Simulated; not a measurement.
Starting structure for a constructed model of the (100) surface of fcc Ag, a pseudomorphic layer of Ga in the host's stacking (bottom of the slab: a bare face, its two planes held).

```yaml
crystal:
  lattice:
    - [2.93338, 0.00000, 0.00000]
    - [0.00000, 2.93338, 0.00000]
    - [0.00000, 0.00000, 28.50000]
  atoms:
    - { symbol: Ag, position: [0.50000, 0.50000, 0.28532] }
    - { symbol: Ag, position: [0.00000, 0.00000, 0.35810] }
    - { symbol: Ag, position: [0.50000, 0.50000, 0.43087] }
    - { symbol: Ag, position: [0.00000, 0.00000, 0.50365] }
    - { symbol: Ag, position: [0.50000, 0.50000, 0.57643] }
    - { symbol: Ag, position: [0.00000, 0.00000, 0.64921] }
    - { symbol: Ga, position: [0.50000, 0.50000, 0.71468] }
```

Level of theory: PBE (plane waves to 420 eV, PAW).

Model: 7-atom slab, 12.2 Å thick at the start, 13x13x1 mesh, Fermi-Dirac 0.1 eV, dipole correction, 2 atoms held, the rest relaxed; symmetry of the start imposed; no spin, no spin-orbit, no U. Held atoms (counted from 1): 1, 2.

Task: Which atoms move most when this structure relaxes, how far, and what energy is gained?

Result: the energy falls by 0.071 eV. It is one candidate, not shown to be the stable structure of the face. Moves over a fifth of the largest (Å, atoms counted from 1):

```tsv
atom	Δx	Δy	Δz
Ga7	0.00	0.00	0.31
```

Path of the relaxation:

| step | E − E_final (eV) | largest force component (eV/Å) |
|---|---|---|
| 1 | 0.071 | 0.554 |
| 2 | 0.008 | 0.173 |
| 3 | 0.000 | 0.030 |
| 4 | 0.000 | 0.002 |
